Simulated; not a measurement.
zincblende CdS (F-43m) under uniaxial stress along [001]

Cell and atoms are relaxed with r2SCAN to each stress (compression positive); bands and masses by r2SCAN with spin-orbit coupling, rigid bands (plane waves, PAW). Strains are changes of length against the unloaded cell.

```
CELL_PARAMETERS angstrom
      0.00000     2.93893     2.93893
      2.93893     0.00000     2.93893
      2.93893     2.93893     0.00000
ATOMIC_POSITIONS crystal
  Cd 0.00000 0.00000 0.00000
  S  0.25000 0.25000 0.25000
```

| stress (GPa) | strain [001] (%) | strain [100] (%) | gap (eV) | mₑ* [001] | mₑ* [100] | mₕ* [001] | mₕ* [100] |
|---|---|---|---|---|---|---|---|
| -2.00 | 6.12 | -2.55 | 1.402 | 0.166 | 0.160 | 0.88 | 0.68 |
| -1.00 | 3.35 | -1.41 | 1.466 | 0.166 | 0.163 | 0.92 | 0.74 |
| 0 | 0 | 0 | 1.530 | 0.165 | 0.165 | 0.98 | 0.98 |
| 1.00 | -4.55 | 1.97 | 1.438 | 0.162 | 0.167 | 0.45 | 0.86 |
| 2.00 | -12.89 | 5.63 | 1.319 | 0.155 | 0.165 | 0.29 | 0.92 |

[001] is the direction of the load; [010] strains as [100]. Masses are conductivity masses at 300 K in electron masses.

Q: From the two loads next to zero, find the Young modulus and the ratio of transverse to axial strain.

A: Between -1.00 and 1.00 GPa the strain along [001] changes by -7.90 % and that along [100] by 3.38 %. The modulus is 2.00/0.0790 = 25 GPa and the ratio of the strains 0.43 (r2SCAN, atoms relaxed). Along [001] C₁₁ = E(1 − ν)/((1 + ν)(1 − 2ν)) and C₁₂ = C₁₁ν/(1 − ν), which gives C₁₁ ≈ 70 GPa and C₁₂ ≈ 53 GPa.

Q: Is the response still linear at the largest tension?

A: The modulus predicts 7.90 % at -2.00 GPa; the table has 6.12 %, so the crystal is stiffer there.

Q: How fast does the gap move on either side of zero load?

A: Under tension, (1.466 − 1.530) eV over -1.00 GPa = 64 meV/GPa, or about -1.9 eV per unit strain; under compression, (1.438 − 1.530) eV over 1.00 GPa = -92 meV/GPa, or about 2.0 eV per unit strain. The two slopes part by 156 meV/GPa; gaps are resolved to about 0.01 eV, which allows 20 meV/GPa, so they differ, even in sign: the gap has a turning point near zero load.

Q: Take the carrier density and the relaxation time as fixed, so that ρ ∝ m*. What gauge factor (Δρ/ρ)/ε follows for current along [001] at the loads next to zero?

A: holes at 1.00 GPa: (0.45/0.98 − 1)/-0.0455 ≈ 12. These are means over a finite load; the small-strain gauge factor differs, most where the load has already emptied the upper valleys or bands. Carriers and loads whose mass moves by under 12 % aren't resolved and aren't listed. The change of shape, which adds a term of order 1 to 2, and that of the scattering between valleys or bands are left out.

Masses are those of dilute carriers in rigid bands with one relaxation time, without polarons. Third decimals of gaps are kept for the arithmetic. Every relaxation keeps the zincblende phase (space group I-4m2 under this load), so a transition, a distortion that breaks the symmetry or fracture can't show.

CdS (F-43m) is not the form stable at room temperature and pressure; it is a metastable, high-pressure, high- or low-temperature or hypothetical form.
